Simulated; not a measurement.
Starting geometry of a relaxation of a model of amorphous Si20O40 on bcc Ta (110), as a machine-learned potential (CHGNet) left it. It is a model cell: composition and starting density were chosen by hand.

```
CELL_PARAMETERS angstrom
      9.95709     0.00000     0.00000
      0.00000     9.38764     0.00000
      0.00000     0.00000    19.37498
ATOMIC_POSITIONS crystal
  Ta 0.02577 0.00093 0.01615
  Ta 0.16845 0.26659 0.01719
  Ta 0.01046 0.53213 0.00958
  Ta 0.19178 0.75510 0.02579
  Ta 0.34256 0.01112 0.00733
  Ta 0.50063 0.26048 0.02591
  Ta 0.33507 0.49965 0.02886
  Ta 0.50258 0.73928 0.00316
  Ta 0.67645 0.01577 0.00038
  Ta 0.85097 0.26409 0.02136
  Ta 0.66257 0.49846 0.00848
  Ta 0.83621 0.75259 0.00843
  Ta 0.17981 0.99958 0.13555
  Ta 0.00890 0.25239 0.13817
  Ta 0.16521 0.50671 0.13949
  Ta 0.00207 0.75540 0.13584
  Ta 0.50582 0.00025 0.12712
  Ta 0.33545 0.25457 0.13999
  Ta 0.51273 0.50256 0.13927
  Ta 0.34878 0.74857 0.14141
  Ta 0.83748 0.00277 0.12793
  Ta 0.67587 0.25473 0.13585
  Ta 0.83987 0.50628 0.13204
  Ta 0.67215 0.75183 0.13170
  Ta 0.00068 0.00070 0.25017
  Ta 0.17013 0.25480 0.25955
  Ta 0.00122 0.50505 0.25968
  Ta 0.16942 0.75039 0.26225
  Ta 0.34312 0.00068 0.25431
  Ta 0.50637 0.25670 0.25850
  Ta 0.33978 0.50726 0.25880
  Ta 0.51292 0.75332 0.26458
  Ta 0.66960 0.00707 0.24531
  Ta 0.83575 0.25581 0.25650
  Ta 0.67505 0.50419 0.26136
  Ta 0.83190 0.75359 0.26145
  Ta 0.16479 0.99340 0.36818
  Ta 0.99669 0.23587 0.37427
  Ta 0.16982 0.50026 0.38000
  Ta 0.99334 0.75958 0.38557
  Ta 0.52037 0.00824 0.36731
  Ta 0.33316 0.24294 0.37775
  Ta 0.49950 0.50172 0.38161
  Ta 0.33941 0.76831 0.38612
  Ta 0.82299 0.00564 0.36356
  Ta 0.67135 0.26496 0.38030
  Ta 0.84856 0.49965 0.38273
  Ta 0.66669 0.75527 0.40112
  Si 0.62147 0.32567 0.52035
  Si 0.88556 0.43588 0.60834
  Si 0.77819 0.98762 0.79732
  Si 0.70334 0.99361 0.54552
  Si 0.82141 0.59994 0.73764
  Si 0.09146 0.59206 0.52339
  Si 0.97206 0.73935 0.84353
  Si 0.16187 0.82081 0.49058
  Si 0.43136 0.68474 0.71784
  Si 0.35049 0.45553 0.60056
  Si 0.15750 0.17217 0.47610
  Si 0.35038 0.02117 0.46544
  Si 0.22230 0.89359 0.78398
  Si 0.97342 0.99918 0.47191
  Si 0.62756 0.82773 0.68592
  Si 0.57918 0.52202 0.83455
  Si 0.12427 0.25215 0.65581
  Si 0.28458 0.01450 0.59132
  Si 0.99499 0.18928 0.79660
  Si 0.73620 0.27059 0.85810
  O  0.63908 0.15371 0.54618
  O  0.50808 0.09353 0.95286
  O  0.71685 0.09609 0.85846
  O  0.47865 0.37900 0.56314
  O  0.72029 0.58199 0.80346
  O  0.50714 0.66091 0.44952
  O  0.21665 0.85866 0.57425
  O  0.23391 0.52152 0.55008
  O  0.83633 0.46089 0.68829
  O  0.45621 0.57829 0.78736
  O  0.01892 0.34597 0.95652
  O  0.11930 0.81424 0.84275
  O  0.86899 0.94623 0.96097
  O  0.96952 0.57604 0.58174
  O  0.94309 0.65899 0.91790
  O  0.35367 0.83571 0.94934
  O  0.75050 0.34047 0.93530
  O  0.26430 0.34185 0.64742
  O  0.87848 0.30980 0.82094
  O  0.03233 0.48918 0.45991
  O  0.84688 0.85080 0.83357
  O  0.86690 0.99330 0.54479
  O  0.28782 0.76045 0.73781
  O  0.59897 0.34627 0.82869
  O  0.33687 0.42943 0.43279
  O  0.81817 0.66204 0.44937
  O  0.76599 0.72880 0.68913
  O  0.08068 0.27114 0.73645
  O  0.89549 0.07257 0.75497
  O  0.99488 0.30495 0.60945
  O  0.65178 0.90393 0.47634
  O  0.56711 0.57250 0.91535
  O  0.63783 0.90974 0.61152
  O  0.75318 0.40517 0.56198
  O  0.15637 0.08846 0.63457
  O  0.65222 0.94717 0.74856
  O  0.40657 0.57844 0.65206
  O  0.18351 0.09590 0.95293
  O  0.96519 0.63206 0.77641
  O  0.65096 0.83096 0.94987
```

Level of theory: PBE, scalar-relativistic without spin-orbit coupling (plane waves to 420 eV, PAW). Sampling: a 2×2×1 Γ-centred mesh; Fermi-Dirac width 0.1 eV; no spin polarisation. The cell may change along c alone.

Bonds are counted up to Ta-Ta 3.12 Å, Ta-Si 2.78 Å, Ta-O 2.64 Å, Si-Si 2.60 Å, Si-O 1.94 Å, O-O 1.58 Å. Two cations that share two anions don't count as bonded, nor two that share one unless they lie closer than Ta-Ta 3.04 Å, Ta-Si 2.71 Å, Si-Si 2.38 Å.

### Question
What does the relaxation do?

### Answer
The energy falls by 47 meV/atom in 20 steps, and the largest force component goes from 1.78 to 0.011 eV/Å. The run converged. The volume changes by -2.4 %, to 1767.3 Å³ (the energy change holds a step of up to some meV/atom where a fresh plane-wave basis is taken at the new cell). Stress components of up to 3.3 GPa stay. Mean coordination at one set of cut-offs (metal atoms count anions alone where O, N, F or Cl are present; Si counts Ta and Si neighbours as well as O, so its value isn't the number of Si-O bonds; crystal and film together): Ta 0.75 to 0.85, Si 3.95 to 3.95, O 2.33 to 2.45.

### Question
How do the atoms move (Å, apart from the cell's own change and a common shift)?

### Answer

| atom | dx | dy | dz |
|---|---|---|---|
| Si66 | -0.79 | -0.06 | -0.22 |
| O75 | -0.60 | -0.18 | -0.02 |
| O99 | 0.27 | 0.27 | -0.40 |
| O85 | -0.49 | -0.22 | 0.09 |
| O103 | 0.15 | -0.16 | 0.47 |
| O101 | -0.02 | -0.38 | -0.33 |
| O91 | 0.14 | 0.39 | -0.10 |
| O96 | 0.13 | 0.00 | 0.40 |
| Si65 | 0.09 | -0.10 | 0.37 |
| O100 | -0.35 | -0.04 | 0.15 |
| Si56 | 0.03 | -0.37 | -0.08 |
| O98 | 0.08 | -0.18 | 0.30 |
| O104 | 0.09 | 0.02 | -0.35 |
| Ta7 | 0.12 | 0.11 | -0.32 |
| Si61 | 0.21 | 0.20 | 0.21 |
| O76 | -0.12 | -0.32 | 0.10 |
| Si54 | -0.10 | -0.34 | 0.03 |
| O102 | 0.04 | -0.33 | 0.11 |
| Ta48 | 0.07 | -0.11 | -0.33 |
| O71 | -0.23 | 0.02 | -0.26 |
| Si60 | 0.04 | -0.15 | 0.30 |
| Si68 | -0.32 | 0.01 | -0.09 |
| Si67 | -0.18 | 0.11 | 0.24 |
| O88 | -0.03 | -0.29 | -0.13 |
| Si50 | -0.02 | -0.27 | 0.18 |
| Si59 | 0.01 | 0.03 | 0.31 |
| Ta4 | 0.11 | 0.11 | -0.27 |
| O92 | -0.29 | 0.09 | -0.05 |
| O87 | -0.28 | 0.11 | 0.07 |
| Ta6 | 0.17 | 0.10 | -0.23 |
| O86 | 0.10 | -0.15 | 0.24 |
| O82 | -0.07 | -0.28 | 0.04 |
| Si62 | -0.04 | 0.25 | 0.13 |
| Ta38 | 0.10 | 0.12 | 0.23 |
| O95 | -0.11 | -0.24 | -0.06 |
| O77 | -0.11 | -0.18 | 0.15 |
| Ta41 | 0.00 | 0.00 | 0.25 |
| O78 | -0.09 | 0.23 | 0.00 |
| O94 | 0.16 | 0.14 | -0.12 |
| O69 | -0.11 | -0.17 | 0.12 |
| O80 | -0.04 | 0.09 | -0.20 |
| Si49 | -0.03 | -0.17 | 0.14 |
| Ta37 | 0.01 | -0.02 | 0.22 |
| Ta2 | 0.12 | 0.15 | -0.10 |
| Ta8 | 0.12 | 0.18 | 0.05 |
| Si63 | 0.02 | -0.13 | -0.17 |
| Si64 | -0.19 | 0.09 | 0.05 |
| Ta44 | 0.19 | -0.09 | 0.03 |
| Ta17 | 0.08 | 0.11 | 0.15 |
| Ta10 | 0.11 | 0.07 | -0.16 |
| Ta42 | -0.01 | -0.11 | 0.17 |
| Ta15 | 0.14 | 0.06 | -0.13 |
| Ta39 | 0.17 | 0.08 | -0.07 |
| Si51 | -0.04 | 0.06 | -0.18 |
| Si58 | -0.04 | -0.14 | 0.12 |
| Si53 | -0.10 | -0.13 | 0.09 |
| Ta21 | 0.10 | 0.10 | 0.12 |
| Ta16 | 0.10 | 0.06 | -0.15 |
| Ta36 | 0.13 | 0.03 | -0.13 |
| O73 | -0.12 | 0.02 | 0.14 |
| Ta5 | 0.10 | 0.15 | 0.04 |
| Ta20 | -0.02 | 0.13 | -0.12 |
| Ta3 | 0.10 | 0.04 | -0.13 |
| Ta11 | 0.15 | 0.08 | -0.01 |
| O89 | -0.04 | 0.05 | -0.16 |
| O74 | 0.07 | 0.07 | -0.14 |
| Ta45 | 0.04 | 0.07 | 0.15 |
| Ta33 | 0.06 | 0.00 | 0.16 |
| Ta18 | 0.12 | 0.06 | -0.10 |
| Ta19 | 0.02 | 0.08 | -0.14 |
| O83 | 0.09 | 0.13 | -0.02 |
| O108 | 0.07 | 0.00 | -0.14 |
| Ta1 | 0.04 | 0.12 | -0.09 |
| Ta32 | -0.03 | 0.03 | -0.15 |
| O105 | -0.14 | 0.04 | -0.04 |
| Ta43 | 0.05 | -0.14 | 0.00 |
| O81 | -0.02 | 0.15 | -0.01 |
| Ta25 | 0.08 | 0.06 | 0.11 |
| Si55 | -0.03 | 0.08 | -0.12 |
| O97 | 0.01 | 0.14 | -0.03 |
| Si57 | -0.05 | 0.10 | -0.09 |
| O72 | 0.02 | -0.07 | 0.12 |
| Si52 | 0.01 | -0.09 | -0.10 |
| Ta14 | 0.09 | 0.09 | -0.04 |
| Ta24 | 0.08 | 0.10 | 0.00 |
| Ta29 | 0.02 | 0.07 | 0.10 |
| Ta27 | 0.10 | 0.03 | -0.06 |
| Ta13 | 0.02 | 0.10 | 0.06 |
| Ta23 | 0.08 | 0.07 | -0.03 |
| Ta28 | 0.06 | 0.04 | -0.08 |
| Ta12 | -0.05 | 0.06 | -0.08 |
| Ta34 | 0.09 | 0.05 | 0.03 |
| Ta22 | 0.06 | 0.07 | -0.06 |
| Ta9 | 0.00 | -0.04 | 0.09 |
| Ta46 | 0.08 | -0.01 | 0.05 |
| Ta31 | 0.06 | 0.00 | -0.08 |
| O90 | 0.02 | -0.01 | 0.09 |
| O79 | -0.02 | -0.01 | -0.09 |
| O107 | -0.08 | -0.04 | -0.03 |
| Ta26 | 0.08 | 0.04 | -0.01 |
| Ta35 | 0.05 | 0.05 | -0.05 |
| Ta30 | 0.06 | 0.04 | 0.04 |
| Ta40 | -0.05 | 0.03 | -0.05 |
| O93 | 0.03 | -0.03 | 0.05 |
| O84 | -0.05 | 0.02 | -0.03 |
| O70 | 0.05 | -0.02 | -0.01 |
| O106 | 0.00 | -0.02 | 0.05 |
| Ta47 | -0.01 | -0.03 | -0.01 |
